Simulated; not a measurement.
# ZrC: 1 layer

Base system: ZrC in the rock salt structure (space group Fm-3m, No. 225; a = 4.669 Å). Axes: x, y, z lie along the cube axes.

Modification: a free-standing slab of 1 layer (2 atoms, 2 a layer) is cut normal to the z axis, with 15 Å of vacuum and the in-plane cell held at bulk; forces were under the threshold from the start, so the atoms kept their bulk positions.

Computed with an electronic-structure code, PBEsol, PAW, cutoff 420 eV, spin-orbit coupling left out. k-mesh 14×14×1 (Γ-centred); smearing 0.05 eV (Fermi–Dirac), for the changed cell.

```tsv
quantity	base	changed	shift
layer's space group (with vacuum)	–	P4/mmm (No. 123)	–
shortest interatomic distance	2.334 Å	2.334 Å	0.000 Å
band gap	zero	zero	–
```

Stability against distortions was not tested. The final runs are not spin-polarised.
